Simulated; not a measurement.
Results of G0W0@HSE06 (hard PAW, contour deformation) for Si (P6₃/mmc, No. 194, 4 atoms in the cell; start mp-165; another form than the element's usual one).

The same calculation (at the PBEsol cell, 20.052 Å³/atom) with different numerical settings; throughout: response cutoff 100 eV, empty bands 335. The gap on the mesh is taken between the mesh's own k-points, and only the 6×6×2 mesh holds the point M, where its conduction band is lowest, so this column also shows which points are sampled:

```json
[
 {"run": "1", "k mesh": "3×3×2", "quasiparticle gap on the mesh (eV)": "1.438", "quasiparticle gap at Γ (eV)": "1.901", "rough time": "3 core-min"},
 {"run": "2", "k mesh": "6×6×2", "quasiparticle gap on the mesh (eV)": "1.108", "quasiparticle gap at Γ (eV)": "1.872", "rough time": "10 core-min"},
 {"run": "3", "k mesh": "9×9×4", "quasiparticle gap on the mesh (eV)": "?", "quasiparticle gap at Γ (eV)": "?", "rough time": "60 core-min"}
]
```

### Question
Complete the blanks.

### Answer

- 3, quasiparticle gap on the mesh (eV): 1.136
- 3, quasiparticle gap at Γ (eV): 1.859

In the column quasiparticle gap on the mesh (eV) the first row differs from the last by +0.302 and the next to last by -0.028.

The last row is no converged limit: other settings stay fixed.

Note: GW on a hybrid start was not checked against another program.

A start named mp-… is a Materials Project structure, which need not be a measured phase.
